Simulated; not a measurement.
## (Zr,Ti)O2: TiZrO$_{4}$

A 24-atom cell of (Zr,Ti)O2 started in the polar orthorhombic (Pca2_1) structure, site fractions Zr 0.500, Ti 0.500, short-range order +0.50 among the nearest mixed sites of the first mixed sublattice (0 is random, a negative value favours unlike neighbours), space group Pca2_1 at the end, an ordered arrangement that its symmetry holds.

Methods: PBE (plane waves to 420 eV, PAW); HSE06 (plane waves to 420 eV, PAW). Geometries and values that name no level are of the first. Scalar-relativistic, without spin–orbit coupling; the runs are not spin-polarised; PBE gaps are too small against experiment. Its k-point mesh 4×2×4, Fermi–Dirac width 0.01 eV. HSE06 ran on meshes of its own (3×2×3); its edges and gaps are taken over the mesh and over extra points off it, mostly where PBE has its edges.

- volume per atom: 11.17 Å³
- O–Zr bonds (within 1.22 times the sum of covalent radii): 2.202 Å on average, from 2.034 to 2.519 (28)
- O–Ti bonds (within 1.22 times the sum of covalent radii): 1.986 Å on average, from 1.849 to 2.141 (24)
- check of the structure type: not passed: over a tenth of the atoms count other neighbours than the ideal type within 1.2 times their shortest bond (scaled by covalent radii), so no mixing enthalpy is given
- PBE gap over the mesh and listed points off it: 3.05 eV
- HSE06 gap (3×2×3 mesh): 4.62 eV

```yaml
crystal:
  lattice:
    - [5.47538, 0.00000, 0.00000]
    - [0.00000, 9.65632, 0.00000]
    - [0.00000, 0.00000, 5.06909]
  atoms:
    - { symbol: Ti, position: [0.57158, 0.36900, 0.27227] }
    - { symbol: Zr, position: [0.52823, 0.88662, 0.33210] }
    - { symbol: Ti, position: [0.92842, 0.36900, 0.77227] }
    - { symbol: Zr, position: [0.97177, 0.88662, 0.83210] }
    - { symbol: Ti, position: [0.42842, 0.13100, 0.77227] }
    - { symbol: Zr, position: [0.47177, 0.61338, 0.83210] }
    - { symbol: Ti, position: [0.07158, 0.13100, 0.27227] }
    - { symbol: Zr, position: [0.02823, 0.61338, 0.33210] }
    - { symbol: O, position: [0.82055, 0.49233, 0.05971] }
    - { symbol: O, position: [0.84299, 0.00526, 0.15106] }
    - { symbol: O, position: [0.67945, 0.49233, 0.55971] }
    - { symbol: O, position: [0.65701, 0.00526, 0.65106] }
    - { symbol: O, position: [0.17945, 0.00767, 0.55971] }
    - { symbol: O, position: [0.15701, 0.49474, 0.65106] }
    - { symbol: O, position: [0.32055, 0.00767, 0.05971] }
    - { symbol: O, position: [0.34299, 0.49474, 0.15106] }
    - { symbol: O, position: [0.38167, 0.23410, 0.43870] }
    - { symbol: O, position: [0.34394, 0.73064, 0.51416] }
    - { symbol: O, position: [0.11833, 0.23410, 0.93870] }
    - { symbol: O, position: [0.15606, 0.73064, 0.01416] }
    - { symbol: O, position: [0.61833, 0.26590, 0.93870] }
    - { symbol: O, position: [0.65606, 0.76936, 0.01416] }
    - { symbol: O, position: [0.88167, 0.26590, 0.43870] }
    - { symbol: O, position: [0.84394, 0.76936, 0.51416] }
```
